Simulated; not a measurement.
Run on a single layer of WS2 with vacuum along c (P-6m2, 3 atoms in the cell): dielectric-response calculation.

Method of the run: LDA (PW92), default PAW files made with PBE (plane waves).

```
CELL_PARAMETERS angstrom
      3.16760     0.00000     0.00000
     -1.58380     2.74322     0.00000
      0.00000     0.00000    16.86583
ATOMIC_POSITIONS crystal
  W  0.00000 0.00000 0.00000
  S  0.33333 0.66667 0.90800
  S  0.33333 0.66667 0.09200
```

Reference input (self-consistent single point, DFT, LDA (PW92), plane waves, default PAW files made with PBE): basis.ecutwfc = 420 eV; kpoints.mp_grid.grid = 9 9 2; hamiltonian.xc = lda; hamiltonian.pseudopotentials = {kind: paw} (the program's default PAW files); scf.occupations.method = fixed. This run's input differs from it in these lines:

Input:
```diff
@@ -10,3 +10,3 @@
 basis:
-  ecutwfc: 420.0 eV
+  ecutwfc: 335.0 eV
 kpoints:
@@ -18,6 +18,3 @@
   occupations: { method: fixed }
-output:
-  forces: true
-  eigenvalues: true
-  stress: true
+dielectric: {}
```

The program printed (abridged):

```
SCF iter   1: F=—  HF=-11871.568125 eV  |F-HF|=—  |Δ(HF+E_count)|=         —  Δρ=6.79e-3  dr2=1.56e-1  ethr=1.77e-3  ⟨swp⟩=6.2  Hψ=4573  notcnv=0  defer=85
all-band conjugate gradients solve this SCF's bands
preconditioner: auto → none
SCF iter   2: F=—  HF=-11871.633224 eV  |F-HF|=—  |Δ(HF+E_count)|=   6.51e-2  Δρ=9.83e-3  dr2=5.32e-1  ethr=5.99e-4  ⟨swp⟩=3.8  Hψ=2289  notcnv=0  defer=96  recentre
   [... lines left out ...]
SCF iter   6: F=—  HF=-11871.547961 eV  |F-HF|=—  |Δ(HF+E_count)|=   2.27e-7  Δρ=2.47e-5  dr2=5.96e-7  ethr=4.96e-8  ⟨swp⟩=2.3  Hψ=1536  notcnv=0  defer=95
SCF iter   7: F=—  HF=-11871.547961 eV  |F-HF|=—  |Δ(HF+E_count)|=   2.59e-7  Δρ=5.10e-6  dr2=3.52e-8  ethr=2.29e-9  ⟨swp⟩=2.1  Hψ=1433  notcnv=0  defer=80
SCF iter   8: F=—  HF=-11871.547961 eV  |F-HF|=—  |Δ(HF+E_count)|=   2.26e-9  Δρ=9.18e-7  dr2=1.09e-9  ethr=1.35e-10  ⟨swp⟩=2.5  Hψ=1542  notcnv=0  defer=80
SCF iter   9: F=-11871.547961 eV  HF=-11871.547961 eV  |F-HF|=5.09e-11  |Δ(HF+E_count)|=  1.02e-10  Δρ=1.87e-7  dr2=6.30e-11  ethr=1.00e-12  ⟨swp⟩=7.5  Hψ=4175  notcnv=0
SCF 1 converged in 9 iterations: F = -11871.547961 eV  dr2 = 6.30e-11
DFPT response loops at Γ: preconditioner auto → none (the input reference at scf.mixing.eps_inf says where Resta's filter doesn't serve); β = 0.50 …
── the response to a field inside a basis, on 10×10×2 k-points: an SCF that follows is theirs, and a resumed run solves both again ──
Crystal: 3 atoms, lattice volume = 146.555 Å³
Bands: 14, of which v1, the nominal top of the filled ones, is band 13 counted from 1 (12 counted from 0)
k-points: 30 of 200 (irreducible under 4 space group operations, time reversal used)
Initial density: handed on by an earlier stage of this run
Initial wavefunctions: pseudopotential atomic-orbital guess (no wavefunctions were taken with the density)
Eigensolver: Dense (30 Hₖ)
   [... lines left out ...]
Free energy (F): -11871.547961 eV
Fermi energy:    0.104905 eV
   [... lines left out ...]
        -0.00000   -0.00000    0.04616
    site 2:
         0.32781    0.00000    0.00000
         0.00000    0.32781    0.00000
        -0.00000    0.00000    0.04616
  Z* charge neutrality: 3.270e-3 e pre-enforcement
  solved inside a basis spanned on kpoints, on 10×10×2 k-points, its susceptibility summed on 22×22×4: ε∞ is read to err by 1.6e-2, Z* by 1.8e-2 e (field_mesh …
```

The ground state converged in 9 iterations, and a second SCF, on the response's own k-points, in 4.

Summary of the result:
Free energy E − TS (on the zero of these files): -11871.5480 eV
Top of the valence band (on the code's own zero): 0.10 eV
Gap on the k-point mesh: 1.81 eV
ε∞ of the whole cell, vacuum included, so that it changes with the vacuum's thickness and isn't the layer's own (xx, yy, zz): 5.67, 5.67, 1.43
Born charges at this mesh (mean of the diagonal, e): W -0.47, S 0.23, S 0.23

The starting cell comes from a database of computed structures (which also holds hypothetical and non-ambient phases and stackings), without a prior relaxation at this level. Its lattice was rescaled by up to half a per cent. Spin-orbit coupling is off. The cutoff lies below the one recommended for these files.

Cost on one core of a shared machine: roughly 2 min.
